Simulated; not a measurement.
**A computed series for AgCl: response to strain**

Consider AgCl in the rock salt structure (space group Fm-3m, No. 225).

```
AgCl
1.0
    0.00000     2.72374     2.72374
    2.72374     0.00000     2.72374
    2.72374     2.72374     0.00000
Ag Cl
1 1
Direct
  0.00000   0.00000   0.00000
  0.50000   0.50000   0.50000
```

Cartesian axes are those of the cell as printed.

Strains are applied to the cell and any free atomic positions relax; under biaxial strain the out-of-plane vector relaxes too.

Level of theory: PBEsol, no spin-orbit coupling.

Notes on the quantities. energy relative to the base: free energy F.

| biaxial strain, plane normal [111], relaxed out of plane (%) | energy relative to the base (meV/atom) |
|---|---|
| -2.5 | 2.0 |
| -2.08 | 1.4 |
| -1.67 | ? |
| -1.25 | 0.5 |
| -0.83 | 0.2 |
| -0.42 | 0.1 |
| 0 | 0.0 |

Question: Fit ΔE = Aε² + Bε³ (ε in %) to the rows shown and predict the withheld row.

Answer: Least squares on the printed values gives A = 0.324 and B = 0.0014 meV/atom (largest residual 0.0 meV/atom); this predicts 0.9 meV/atom, and the run gives 0.9 meV/atom, in agreement.

Stability against distortions was not tested.
